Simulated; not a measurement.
How well does each level of theory give the formation enthalpy of antifluorite Li2Te?

Reference value: -1.229 eV/atom (measured, 298 K, copied from a table, unchecked, not corrected to a static lattice; as tabulated in Wang et al. (2021), doi:10.1038/s41598-021-94550-5).

Question: What do LDA, PBE, PBEsol, r²SCAN, HSE06, PBE0 give, and how far is each from the reference?

Answer: 
```json
[
 {"level (code)": "LDA", "value (eV/atom)": "-1.070", "difference (eV/atom)": "+0.159"},
 {"level (code)": "PBE", "value (eV/atom)": "-1.046", "difference (eV/atom)": "+0.183"},
 {"level (code)": "PBEsol", "value (eV/atom)": "-1.028", "difference (eV/atom)": "+0.201"},
 {"level (code)": "r²SCAN", "value (eV/atom)": "-1.195", "difference (eV/atom)": "+0.034"},
 {"level (code)": "HSE06", "value (eV/atom)": "-1.175", "difference (eV/atom)": "+0.054"},
 {"level (code)": "PBE0", "value (eV/atom)": "-1.191", "difference (eV/atom)": "+0.038"}
]
```

Nearest, and too close to rank with a margin of 0.050 eV/atom (twice that across the reference) picked here for doubts on the reference and the settings, and for temperature and zero-point motion: r²SCAN (+0.034 eV/atom), PBE0 (+0.038 eV/atom), HSE06 (+0.054 eV/atom). PBEsol (+0.201 eV/atom) misses by most. Within 0.1 eV/atom: r²SCAN, HSE06, PBE0. The least costly first-principles kind among them: DFT without exact exchange (r²SCAN).

The measured value isn't corrected to a static lattice, so vibrations enter the comparison.  Density-functional levels without +SOC have no spin–orbit coupling, which shifts binding energies of heavy elements. r²SCAN and HSE06 alike: trigonal tellurium, which serves as reference, relaxed to a cell well above its measured volume (36.4 Å3/atom at both levels). Each level is taken at its own relaxed cell. Cutoffs and k meshes differ between the levels. The program's density-functional and Hartree–Fock values are scalar-relativistic unless marked +SOC, with PAW data made under PBE.

Differences are worked out from the printed values.

The program is a first-principles code.
